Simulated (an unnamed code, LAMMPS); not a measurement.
Σ57 (445) [1-10] symmetric tilt, annealed from start 2, in Al (fcc). Cell 21.58 × 17.15 × 25.64 Å, Al564, 564 atoms. Prepared with Mendelev's EAM (Al_mm.eam.fs) run with LAMMPS: 40 ps at 600 K, cooling over 40 ps and minimisation with the cell free along the normal, at the potential's lattice parameter; then scaled to the PBE one. 

Basis: localised support functions (accuracy medium) on a full density matrix. k-points: zone centre alone; occupations: Fermi-Dirac, 0.10 eV; spin polarisation not allowed. No spin-orbit coupling.

### Question
What bonding does PBE, support functions at accuracy medium on the grid of 420 eV (unnamed code) give?

### Answer

* **coordination (neighbours within 3.358 Å)**: 4.3 % 10-fold, 8.5 % 11-fold, 87.2 % 12-fold
* **Al-Al bonds, mean ± spread**: 2.870 ± 0.084 Å
* **pressure**: 0.05 GPa
